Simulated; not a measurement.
The reference is SnS in the GeS type structure (space group Pnma, No. 62; a = 10.912 Å, b = 3.954 Å, c = 4.111 Å).

The values are results of PBEsol-D3(BJ), no spin-orbit coupling, earlier PAW set, not measurements.

Free-standing slabs (4 atom(s) a layer) normal to the stacking axis with 15 Å of vacuum; in-plane cell relaxed.

One change was made to it. Results:

The band gap goes up by 0.93 eV, from 0.30 eV to 1.23 eV; the gap character amounts to indirect, k = (0, 3/8, 0) in the run's primitive reciprocal basis → Γ; the in-plane lattice parameter along the reference's b axis increases by 0.057 Å to 4.011 Å; the shortest interatomic distance falls by 0.059 Å (2.611 Å → 2.552 Å).

### Question
Name the change that was made.
A. 1 layer
B. 3 layers
C. 4 layers

### Answer
A, 1 layer. For comparison, the band gap in the other runs: 4 layers gives 0.55 eV; 3 layers gives 0.64 eV.

No phonon test of stability was made. Labels are those of the standard path for the cell's own space group.
